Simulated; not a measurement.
## (GaSb)7/(ZnSe)7 zinc blende (110) superlattice on InP

A (110) superlattice of 7 layers of GaSb and 7 of ZnSe (both in the zinc blende type), in-plane lattice that of InP; the cell holds Ga7Sb7Zn7Se7.

Level of theory: PBE (plane waves to 420 eV, PAW). No spin–orbit coupling; with elements this heavy it can move edges by tenths of an eV. Its k-point mesh 7×5×1, Fermi–Dirac width 0.01 eV.

The period is 29.65 Å and the in-plane lattice vector is 4.215 Å. The strain of bulk GaSb held on this lattice, in plane and along the normal is -4.09 and -4.17 %, then +2.89 % and the strain of bulk ZnSe held on this lattice, in plane and along the normal comes out as +3.97 and +3.89 %, then -2.37 %. The PBE gap of the superlattice over the mesh and listed points off it is under 0.05 eV.

```xyz
28
Lattice="4.2148 0.0000 0.0000 0.0000 5.9557 0.0000 0.0000 0.0000 29.6528" Properties=species:S:1:pos:R:3 pbc="T T T"
Ga     0.0000    -0.0902     0.0311
Sb     2.1074     1.4735    -0.0129
Ga     2.1074     2.7985     2.2795
Sb     0.0000     4.3712     2.2550
Ga     0.0000    -0.1623     4.5167
Sb     2.1074     1.4003     4.5388
Ga     2.1074     2.8200     6.7867
Sb     0.0000     4.3825     6.7867
Ga     0.0000    -0.1623     9.0567
Sb     2.1074     1.4003     9.0346
Ga     2.1074     2.7985    11.2939
Sb     0.0000     4.3712    11.3184
Ga     0.0000    -0.0902    13.5423
Sb     2.1074     1.4735    13.5863
Zn     2.1074     3.0858    15.6670
Se     0.0000     4.5226    15.6903
Zn     0.0000     0.1605    17.6580
Se     2.1074     1.5785    17.6702
Zn     2.1074     3.1175    19.6437
Se     0.0000     4.5562    19.6235
Zn     0.0000     0.1336    21.6131
Se     2.1074     1.5749    21.6131
Zn     2.1074     3.1175    23.5825
Se     0.0000     4.5562    23.6027
Zn     0.0000     0.1605    25.5683
Se     2.1074     1.5785    25.5560
Zn     2.1074     3.0858    27.5592
Se     0.0000     4.5226    27.5360
```
